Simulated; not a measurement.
Worked example: self-consistent single point of Cs2AgBiBr6 (Fm-3m, 10 atoms in the cell) in the unnamed code.

Computed with HSE06, PAW files made with PBE (plane waves; the unnamed code).

```
Cs2AgBiBr6
1.0
    0.00000     5.77919     5.77919
    5.77919     0.00000     5.77919
    5.77919     5.77919     0.00000
Cs Ag Bi Br
2 1 1 6
Direct
  0.75000   0.75000   0.75000
  0.25000   0.25000   0.25000
  0.50000   0.50000   0.50000
  0.00000   0.00000   0.00000
  0.74919   0.25081   0.25081
  0.25081   0.74919   0.74919
  0.25081   0.74919   0.25081
  0.74919   0.25081   0.74919
  0.25081   0.25081   0.74919
  0.74919   0.74919   0.25081
```

Reference input (self-consistent single point, DFT, HSE06, plane waves, PAW files made with PBE): basis.ecutwfc = 30.9 Ry; kpoints.mp_grid.grid = 2 2 2; hamiltonian.xc = hse06; hamiltonian.pseudopotentials = {kind: paw} (the program's default PAW files); scf.occupations.method = fermi_dirac; scf.occupations.width = 0.0037 Ry. This run's input differs from it in these lines:

Unnamed-code input:
```diff
@@ -17,3 +17,3 @@
 basis:
-  ecutwfc: 30.9 Ry
+  ecutwfc: 35.6 Ry
 kpoints:
```

Log, with long lists cut:

```
   [... inner SCF lines left out ...]
SCF 1 stopped early in 7 iterations: F = -48042.097446 eV  dr2 = 8.76e-6
Functional: x = pbe(κ = 0.804, μ = 0.2195149727645171) + 0.25 (exact − pbe) at short range (hse, ω = 0.20786987370883472 Å⁻¹), c = pbe(β = 0.06672455060314922); HSE06 as pw.x's `hse` composes it (authors' and Libxc's form: `xc: wpbeh`)
Exchange kernel: α = 0.2500, screened, ω = 0.2079 Å⁻¹, Wigner–Seitz truncation, v(0) = 1029.7504 eV·Å³, q-mesh 2×2×2, nearest image of the exchange supercell L = 16.35 Å, pair-density grid 32×32×32, without the augmentation charges, whose exchange [...]
SCF 2 stopped early in 6 iterations: F = -48070.503466 eV  dr2 = 5.62e-6
hybrid outer 1: dexx = +2.586e-2 eV, tail = 8.34e-5 eV
Exchange kernel: α = 0.2500, screened, ω = 0.2079 Å⁻¹, Wigner–Seitz truncation, v(0) = 1029.7504 eV·Å³, q-mesh 2×2×2, nearest image of the exchange supercell L = 16.35 Å, pair-density grid 32×32×32, without the augmentation charges, whose exchange [...]
SCF 3 converged in 5 iterations: F = -48070.504160 eV  dr2 = 9.63e-10
hybrid outer 2: dexx = +1.323e-6 eV, tail = 5.01e-8 eV, Δε = 5.08e-3 eV (about 1.29e-4 eV left of the loop's levels), ΔF = 1.71e-3 eV/Å (tail 5.70e-4)
hybrid SCF converged: 2 outer / 11 inner (+7 warm-up), last move |dexx| = 1.32e-6 eV, tail = 5.01e-8 eV
Stability not checked (fock_operator)
Free energy (F): -48070.504161 eV
Frozen-core exchange: fock
Internal energy: -48070.504161 eV  (E = F + TS)
E sigma→0 (E₀):  -48070.504161 eV
Fermi energy:    3.810292 eV
--- Forces (eV/Å), atoms counted from 1 ---
  atom   1  Cs     0.00000000     0.00000000    -0.00000000
  atom   2  Cs     0.00000000    -0.00000000    -0.00000000
  atom   3  Ag     0.00000000     0.00000000    -0.00000000
  atom   4  Bi    -0.00000000    -0.00000000     0.00000000
   [... lines left out ...]
  atom  10  Br     0.00000000     0.00000000     0.25202402
--- Stress (GPa, compression-positive) ---
       -0.775473      -0.000000       0.000000
       -0.000000      -0.775473       0.000000
        0.000000       0.000000      -0.775473
  P = ⅓ Tr σ = -0.7755 GPa (-7.755 kbar)
  The stress holds the Pulay correction. Without it, at fixed plane waves, as pw.x and ABINIT print it: P = -0.7886 GPa
```

The run converged, with 18 iterations in all over 3 SCF loops. Against the reference run the free energy falls by 1.1 meV/atom, the pressure stays at -0.78 GPa, the largest force stays at 0.252 eV/Å and the gap on the mesh stays at 2.245 eV.

The starting cell comes from a database of computed structures (which also holds hypothetical and non-ambient phases and stackings), without a prior relaxation at this level. Its lattice was rescaled by a random factor within 2.5 % of one. Spin-orbit coupling is off. The unnamed code's pressure includes its estimate of the finite-basis (Pulay) stress.

Cost on one core of a shared machine: roughly 3 min.
